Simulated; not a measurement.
Structure of liquid or glassy (it is in mid-quench) In9Ga9Zn9O35F2 (periodic cell): The frame is taken from the quench, at a set temperature of 1667 K (mean kinetic temperature of the ramp that ends there 1844 K), run with the CHGNet potential and a short-range wall. O and F atoms were pushed apart under 1.9 Å during the dynamics, to hinder bonds among them. The volume is set by the preparation, not predicted. It is a model cell: composition and starting density were chosen by hand, and all elements were melted together. The stretch lasted under a few ps.

```
CELL_PARAMETERS angstrom
      9.31744     0.00000     0.00000
      0.00000     9.31744     0.00000
      0.00000     0.00000     9.31744
ATOMIC_POSITIONS crystal
  In 0.14979 0.58910 0.19138
  In 0.85378 0.71473 0.96124
  In 0.02207 0.66863 0.57116
  In 0.84989 0.05051 0.17450
  In 0.50549 0.21694 0.62964
  In 0.33588 0.46834 0.48119
  In 0.45884 0.82890 0.83538
  In 0.26415 0.20484 0.92483
  In 0.55344 0.22726 0.21264
  Ga 0.19095 0.59658 0.83094
  Ga 0.78121 0.71158 0.37235
  Ga 0.51610 0.87392 0.20563
  Ga 0.53315 0.55999 0.18121
  Ga 0.39794 0.79627 0.44576
  Ga 0.82871 0.37244 0.36728
  Ga 0.92672 0.12319 0.85117
  Ga 0.15870 0.22750 0.25391
  Ga 0.95997 0.37911 0.02434
  Zn 0.64822 0.56187 0.59770
  Zn 0.78411 0.35088 0.75404
  Zn 0.10292 0.90458 0.35334
  Zn 0.57500 0.52978 0.89238
  Zn 0.06226 0.31412 0.59860
  Zn 0.15442 0.86624 0.97631
  Zn 0.64931 0.08583 0.94170
  Zn 0.24516 0.01527 0.66995
  Zn 0.79617 0.90167 0.70648
  O  0.93893 0.60265 0.33088
  O  0.02743 0.76837 0.06218
  O  0.11360 0.05600 0.84550
  O  0.57725 0.74020 0.10704
  O  0.95416 0.34842 0.20586
  O  0.33755 0.94339 0.99020
  O  0.58092 0.41166 0.71613
  O  0.80746 0.50895 0.95834
  O  0.05747 0.74539 0.79549
  O  0.75134 0.12291 0.71032
  O  0.27915 0.23388 0.66737
  O  0.60889 0.02681 0.14282
  O  0.85017 0.93881 0.91363
  O  0.83591 0.21217 0.02149
  O  0.53750 0.40552 0.05976
  O  0.15053 0.47584 0.00788
  O  0.43425 0.92510 0.61378
  O  0.17934 0.77078 0.46202
  O  0.07086 0.06571 0.24599
  O  0.17228 0.48354 0.65391
  O  0.58711 0.78902 0.38282
  O  0.45662 0.61772 0.56695
  O  0.74032 0.19679 0.31028
  O  0.86604 0.39708 0.57575
  O  0.32694 0.19298 0.13208
  O  0.66061 0.51362 0.35177
  O  0.81640 0.69907 0.61471
  O  0.47104 0.26899 0.42013
  O  0.86870 0.89468 0.35681
  O  0.65497 0.72442 0.81506
  O  0.37364 0.63446 0.88026
  O  0.35774 0.59824 0.26721
  O  0.14789 0.41102 0.35011
  O  0.48259 0.18041 0.85342
  O  0.96799 0.31168 0.80833
  F  0.36285 0.94001 0.30527
  F  0.04751 0.96961 0.57825
```

Level of theory: PBE, scalar-relativistic without spin-orbit coupling (plane waves to 420 eV, PAW). Sampling: the zone centre alone; Fermi-Dirac width 0.1 eV; no spin polarisation.

Task: What static pressure (without the ions' kinetic part) does the frame have on this sampling and cutoff?

Result: 6.42 GPa

Task: Which atoms bear the largest forces, and how large is the r.m.s. force component?

Result: O31 (5.82 eV/Å along [0.34, -0.74, -0.59]), O29 (5.52 eV/Å along [0.05, -0.36, 0.93]), Ga14 (4.98 eV/Å along [0.03, -0.50, 0.87]), Ga18 (4.32 eV/Å along [-0.37, 0.40, -0.84]), O51 (4.03 eV/Å along [0.22, -0.02, -0.97]), Zn24 (3.96 eV/Å along [0.58, 0.65, -0.49]), Ga17 (3.73 eV/Å along [0.44, 0.90, -0.06]), O45 (3.64 eV/Å along [0.92, -0.37, -0.12]). The r.m.s. component is 1.37 eV/Å.
